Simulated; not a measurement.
# Effect of pressure 100 GPa on CoSi

Consider CoSi (space group P2_13, No. 198; a = 4.3831 Å; non-magnetic).

Modification: a hydrostatic pressure of 100 GPa.

Method: r2SCAN, PAW, cutoff 500 eV, no spin-orbit coupling. k-mesh 11×11×11 (Γ-centred); smearing 0.05 eV (Fermi–Dirac).

The density rises by 1.84 g/cm³, from 6.86 g/cm³ to 8.70 g/cm³ and the lattice parameter a shrinks by 0.333 Å to 4.050 Å. The shortest interatomic distance decreases by 0.1587 Å to 2.134 Å and the enthalpy H = E + PV relative to the base's energy is +5.74 eV/atom. The band gap is still zero.

Final structure:

```
CELL_PARAMETERS angstrom
      4.04967     0.00000     0.00000
      0.00000     4.04967     0.00000
      0.00000     0.00000     4.04967
ATOMIC_POSITIONS crystal
  Co 0.14960 0.14960 0.14960
  Co 0.64960 0.35040 0.85040
  Co 0.85040 0.64960 0.35040
  Co 0.35040 0.85040 0.64960
  Si 0.84540 0.84540 0.84540
  Si 0.34540 0.65460 0.15460
  Si 0.15460 0.34540 0.65460
  Si 0.65460 0.15460 0.34540
```

Load acts through the strain it causes; cell and atoms are relaxed under it. No phonon test of stability was made. No other phases were tried under pressure. Seeded moments were not kept for the base. The final runs are not spin-polarised. CoSi is a known semimetal, so its zero gap is a property of the material.
